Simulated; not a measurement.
Worked example: self-consistent single point of Ni2Ge (P3m1, 6 atoms in the cell) in the unnamed code.

Computed with PBEsol, default PAW files made with PBE (plane waves; the unnamed code).

```xyz
6
Lattice="3.9917 0.0000 0.0000 -1.9959 3.4570 0.0000 0.0000 0.0000 5.0390" Properties=species:S:1:pos:R:3 pbc="T T T"
Ni     1.9959     1.1523     1.3097
Ni     0.0000     2.3046     3.7792
Ni     0.0000     0.0000     0.0000
Ni     0.0000     0.0000     2.5195
Ge     1.9959     1.1523     3.7792
Ge     0.0000     2.3046     1.2597
```

Reference input (self-consistent single point, DFT, PBEsol, plane waves, default PAW files made with PBE): basis.ecutwfc = 420 eV; kpoints.mp_grid.grid = 10 10 7; hamiltonian.xc = pbesol; hamiltonian.pseudopotentials = {kind: paw} (the program's default PAW files); scf.occupations.method = fermi_dirac; scf.occupations.width = 0.1 eV. This run's input differs from it in these lines:

Unnamed-code input:
```diff
@@ -15,3 +15,3 @@
 kpoints:
-  mp_grid: { grid: [10, 10, 7] }
+  mp_grid: { grid: [16, 16, 12] }
 hamiltonian:
@@ -20,3 +20,3 @@
 scf:
-  occupations: { method: fermi_dirac, width: 0.1 }
+  occupations: { method: fermi_dirac, width: 0.5 }
 output:
```

Output (repeated stretches shortened):

```
SCF iter   1: F=—  HF=-31730.510317 eV  |F-HF|=—  |Δ(HF+E_count)|=         —  Δρ=3.44e-2  dr2=5.54e-1  ethr=1.77e-3  ⟨swp⟩=6.1  Hψ=69957  notcnv=0
all-band conjugate gradients solve this SCF's bands
preconditioner: auto → Kerker (q_TF=auto, 2.899 Å⁻¹)
SCF iter   2: F=—  HF=-31730.443886 eV  |F-HF|=—  |Δ(HF+E_count)|=   6.64e-2  Δρ=1.21e-2  dr2=9.39e-2  ethr=5.54e-4  ⟨swp⟩=1.0  Hψ=23940  notcnv=0
   [... lines left out ...]
SCF iter   5: F=—  HF=-31730.426526 eV  |F-HF|=—  |Δ(HF+E_count)|=   6.28e-5  Δρ=2.43e-4  dr2=2.83e-5  ethr=6.73e-7  ⟨swp⟩=2.1  Hψ=35139  notcnv=0
SCF iter   6: F=—  HF=-31730.426461 eV  |F-HF|=—  |Δ(HF+E_count)|=   6.51e-5  Δρ=1.29e-4  dr2=1.33e-5  ethr=2.83e-8  ⟨swp⟩=2.0  Hψ=32099  notcnv=0
SCF iter   7: F=—  HF=-31730.426461 eV  |F-HF|=—  |Δ(HF+E_count)|=   6.14e-7  Δρ=2.57e-5  dr2=4.71e-7  ethr=1.33e-8  ⟨swp⟩=2.0  Hψ=31689  notcnv=0
SCF iter   8: F=-31730.426460 eV  HF=-31730.426460 eV  |F-HF|=1.37e-8  |Δ(HF+E_count)|=   9.07e-8  Δρ=7.57e-6  dr2=3.23e-8  ethr=1.00e-10  ⟨swp⟩=5.3  Hψ=86205  notcnv=0
SCF 1 converged in 8 iterations: F = -31730.426460 eV  dr2 = 3.23e-8
Free energy (F): -31730.426460 eV
Internal energy: -31727.133494 eV  (E = F + TS)
E sigma→0 (E₀):  -31728.779977 eV
Entropy (-TS):   -3.292967 eV (-548.828 meV/atom)
Fermi energy:    18.130383 eV
--- Forces (eV/Å), atoms counted from 1 ---
  atom   1  Ni     0.00000000     0.00000000    -0.21566641
  atom   2  Ni    -0.00000000     0.00000000     0.03223561
  atom   3  Ni    -0.00000000     0.00000000     0.04601511
  atom   4  Ni     0.00000000     0.00000000     0.04819621
  atom   5  Ge     0.00000000     0.00000000     0.16905331
  atom   6  Ge    -0.00000000    -0.00000000    -0.07983418
--- Stress (GPa, compression-positive) ---
        3.733279       0.000000      -0.000000
        0.000000       3.733279      -0.000000
       -0.000000      -0.000000       2.023772
  P = ⅓ Tr σ = 3.1634 GPa (31.634 kbar)
  The stress holds the Pulay correction. Without it, at fixed plane waves, as pw.x and ABINIT print it: P = 3.1030 GPa
```

The run converged in 8 iterations. Against the reference run the free energy drops by 249 meV/atom, the pressure goes from -2.72 to 3.16 GPa and the largest force goes from 0.236 to 0.216 eV/Å.

The starting cell comes from a database of computed structures (which also holds hypothetical and non-ambient phases and stackings), without a prior relaxation at this level. Its lattice was rescaled by up to half a per cent. One atom was moved a little off its site on purpose. Spin polarisation is off. The positive pressure doesn't show that the cell is compressed in its electronic ground state: a Fermi–Dirac width of 0.5 eV is a very high electronic temperature, whose entropy lowers the free energy and adds to the pressure. At 0.1 eV the same cell has a negative pressure. The unnamed code's pressure includes its estimate of the finite-basis (Pulay) stress.

Cost on one core of a shared machine: roughly 2 min.
